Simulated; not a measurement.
Input:

```xyz
9
Lattice="4.3859 0.0000 0.0000 2.1930 3.7983 0.0000 0.0000 0.0000 17.1853" Properties=species:S:1:pos:R:3 pbc="T T T"
Te     0.0000     0.0000     0.0000
Ge     4.3859     2.5322     1.7053
Ge     2.1930     1.2661    15.4800
Te     2.1930     1.2661     3.3689
Te     4.3859     2.5322    13.8164
Sb     0.0000     0.0000     5.3665
Sb     0.0000     0.0000    11.8188
Te     4.3859     2.5322     7.0404
Te     2.1930     1.2661    10.1449
```

No spin polarisation.

All numbers come from PBE, no SOC, earlier PAW set. Settings: 9×9×2 k-points, 0.05 eV Fermi–Dirac smearing.

Q: What space group does the calculation give?

A: P-3m1 (No. 164).

Q: Estimate the mean in-plane stress (compression positive).

A: -1.5 GPa.

Q: Estimate the hole mass.

A: 0.63 mₑ out of plane, 0.085 mₑ in plane (at Γ).

Spin-orbit coupling, missing from the scalar runs, can matter with Sb and Te. The levels and masses belong to the bands next to the band gap. The cells carry an imposed strain or load. Effective masses come from finite differences of ±0.01 Å⁻¹. Stability against distortions was not tested. The cell was made from Ge₂Sb₂Te₅ (space group P-3m1, No. 164) by this change: biaxial strain +2.15 %, plane normal [001], relaxed out of plane.
